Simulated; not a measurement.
Band offset of AlP/InP (110) on AlAs by the potential line-up, from a (110) superlattice of 7 layers of AlP and 7 of InP (both in the zinc blende type), in-plane lattice that of AlAs; the cell holds Al7P14In7. Offsets are the edge of InP less that of AlP.

Levels used, each named beside its values: PBE (plane waves to 420 eV, PAW); HSE06 (plane waves to 420 eV, PAW). Geometries and values that name no level are of the first. Spin–orbit coupling is left out; PBE gaps are too small against experiment. Its k-point mesh 6×4×1, Fermi–Dirac width 0.01 eV. HSE06 ran on meshes of its own (5×4×5); its edges and gaps are taken over the mesh and over extra points off it, mostly where PBE has its edges.

```csv
quantity (eV),AlP,InP
valence edge over the bulk's mean potential (HSE06),2.068,3.427
conduction edge over the same (HSE06),4.145,4.637
```

In the superlattice the mean electrostatic potential energy in InP lies -0.805 eV against that in AlP (PBE).

Work out the offsets and the type of alignment.

Valence: 3.427 − (2.068) + (-0.805) = +0.55 eV. Conduction: 4.637 − (4.145) + (-0.805) = -0.31 eV. The junction is type I (straddling).
